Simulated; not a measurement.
Starting geometry of a relaxation of a model of amorphous alumina (Al$_{32}$O$_{48}$), as a machine-learned potential (CHGNet) left it. It is a model cell: composition and starting density were chosen by hand, and all elements were melted together.

```xyz
80
Lattice="9.6198 0.0000 0.0000 0.0000 9.6198 0.0000 0.0000 0.0000 9.6198" Properties=species:S:1:pos:R:3 pbc="T T T"
Al     5.8828     5.4281     6.3197
Al     8.6296     6.9655     3.5122
Al     8.4718     9.0591     5.8613
Al     4.3817     2.5369     6.0717
Al     3.6776     4.2402     8.3788
Al     6.9079     3.7208     4.0944
Al     1.6500     3.9798     5.9908
Al     6.1889     3.0031     8.5313
Al     9.2020     4.3983     8.9096
Al     3.6317     4.6952     3.2428
Al     5.6922     8.1049     6.4374
Al     1.5509     2.3185     8.2717
Al     2.3546     7.2704     2.0723
Al     5.7926     6.1713     2.2809
Al     2.2978     2.2723     3.8910
Al     4.6211     7.2683     8.9710
Al     1.9783     9.4228     9.1871
Al     0.4614     9.3432     2.2587
Al     6.0458     0.2788     8.3023
Al     8.8900     5.8305     6.1731
Al     0.1027     7.2885     9.2919
Al     4.2934     9.2523     1.5283
Al     8.7270     1.6974     0.5101
Al     2.1473     0.1542     6.0560
Al     9.2694     1.6559     4.3042
Al     3.4903     2.5569     0.8726
Al     2.2203     6.8940     6.9592
Al     4.0288     7.8833     4.3654
Al     7.1032     8.7900     1.4265
Al     6.1661     0.7758     4.1111
Al     7.1894     6.1919     9.0120
Al     0.3659     4.7651     1.9167
O      8.0837     2.6567     3.4913
O      7.8691     0.3872     4.5139
O      2.3476     3.4375     9.4760
O      9.2935     3.3670     0.8660
O      3.2865     2.9842     2.5536
O      5.7787     0.2551     2.4475
O      0.3708     3.5116     7.5543
O      8.8013     6.1218     7.9149
O      3.1865     4.0411     4.8376
O      5.7208     2.4198     4.7759
O      6.1592     6.6191     7.6319
O      3.1689     1.3394     5.1574
O      8.8228     5.2980     3.1191
O      7.2054     1.6016     9.1587
O      8.5214     7.3403     5.2984
O      0.3620     5.6760     0.3726
O      2.8461     3.1987     7.1041
O      7.1649     9.0600     7.0644
O      5.0561     6.6848     5.4314
O      3.4635     7.7822     0.6251
O      5.7083     6.2255     0.5008
O      0.5889     1.1413     9.3095
O      8.0329     7.6421     0.1817
O      2.6891     8.0695     5.6721
O      2.3518     0.7550     7.6983
O      5.1489     4.0663     7.1146
O      3.2638     0.8150     0.6490
O      4.1415     6.4978     3.0228
O      5.6972     4.5981     3.0907
O      1.0056     1.1566     3.1131
O      7.0549     7.4047     2.6961
O      5.7512     8.9465     0.2377
O      3.1851     8.7156     2.9541
O      0.5029     7.8104     3.1210
O      0.8581     2.9450     4.8147
O      2.0348     5.4353     2.4017
O      1.2935     7.9337     8.0793
O      1.1142     8.4189     0.8612
O      5.3582     1.6964     7.4598
O      7.4171     4.8358     5.5727
O      4.8085     3.3988     9.6165
O      3.4105     6.0245     8.0483
O      4.6300     8.6264     7.7438
O      7.3720     4.3508     8.8323
O      8.4932     0.3011     1.6381
O      0.3809     0.3389     5.7456
O      5.2961     9.0706     4.9566
O      1.1097     5.6982     6.0944
```

Computed with PBE, scalar-relativistic without spin-orbit coupling (plane waves to 420 eV, PAW). Sampling: the zone centre alone; Fermi-Dirac width 0.02 eV; no spin polarisation. The cell may change its volume and shape.

Cut-offs for bonds: Al-Al 2.66 Å, Al-O 2.44 Å, O-O 1.58 Å. Two cations that share two anions don't count as bonded, nor two that share one unless they lie closer than Al-Al 2.59 Å.

**Question.** What does the relaxation do?

**Answer.** The energy falls by 13 meV/atom in 9 steps, and the largest force component goes from 0.30 to 0.014 eV/Å. Self-consistency was reached. The volume changes by -0.8 %, to 883.3 Å³ (the energy change holds a step of up to some meV/atom where a fresh plane-wave basis is taken at the new cell). Stress components of up to 0.0 GPa stay. Mean coordination at one set of cut-offs (metal atoms count anions alone where O, N, F or Cl are present): Al 4.69 to 4.69, O 3.12 to 3.12.

**Question.** Which 12 atoms move most, and how (Å, apart from the cell's own change and a common shift)?

**Answer.** 
```tsv
atom	dx	dy	dz
O33	-0.22	-0.11	-0.15
Al25	-0.10	0.07	-0.22
O78	0.10	-0.04	0.20
O45	-0.18	-0.07	0.00
O52	0.07	-0.12	0.10
Al4	0.08	-0.10	0.09
O41	-0.13	0.06	-0.06
O57	0.14	0.05	0.02
Al12	-0.05	-0.03	-0.13
Al6	0.01	0.09	-0.10
O67	-0.12	0.00	-0.01
O66	-0.01	-0.06	-0.10
```
